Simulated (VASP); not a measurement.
**K2S: energy against strain**

K2S (antifluorite, Fm-3m, 34.589 Å³/atom and stress up to 0.06 GPa in the relaxed cell, cube axes along x, y and z) under an equal strain ε along x and y, with z held. PBE in VASP (plane waves, PAW), 480 eV, 8×8×8 Γ-centred mesh, Gaussian smearing 0.05 eV; ions are relaxed, or left where forces stay under 0.02 eV/Å, within the symmetry of each cell.

Here s stands for strain and y for E less E0.

```
strain (%)  E less E0 (meV/atom)
----------  --------------------
-1.50                       2.82
-1.00                       1.37
-0.50                       0.44
0.00                        0.00
0.50                        0.06
1.00                        0.59
1.50                        1.58
3.00                           ?
```

Q: Using a parabola, estimate the missing y at s = 3.00 from the other rows, showing the fit.

A: Least squares gives y = 0.004 - 0.4043·s + 0.9762·s². Residuals (row less fit): 0.013, -0.014, -0.010, -0.004, 0.014, 0.014, -0.014; standard error 0.017 (degrees of freedom: 4). Twice the quadratic coefficient over the volume, 2 × 0.9762 meV × 10⁴ × 0.1602 / 34.589 Å³, is the elastic constants 2(C11 + C12) = 90.4 ± 0.7 GPa (± standard error of the fit, which holds the terms cut off). At the withheld row, y = 0.004 - 0.4043 × 3.0 + 0.9762 × 3.0² = 7.577 meV/atom. The calculation gives 7.16 meV/atom, 0.417 meV/atom below the prediction (5.8 % of the range of y in the table). The row lies outside the fitted rows, so this is an extrapolation. From the scatter of the fitted rows alone, a prediction at this place has a standard error of 0.063 meV/atom, so the miss is 6.6 times that.

A polynomial of degree 3 through the 12 other runs of the series gives 7.15 there, so most of the miss is curvature that the fit leaves out. Rows are the converged runs of the series near zero and its far end, less any whose ions stayed unrelaxed beside relaxed ones; series whose fitted rows scatter by over a few per cent of the range, as at a crossing or softening among them, aren't shown in this form. Most that stay on the fit to the last digits aren't either.
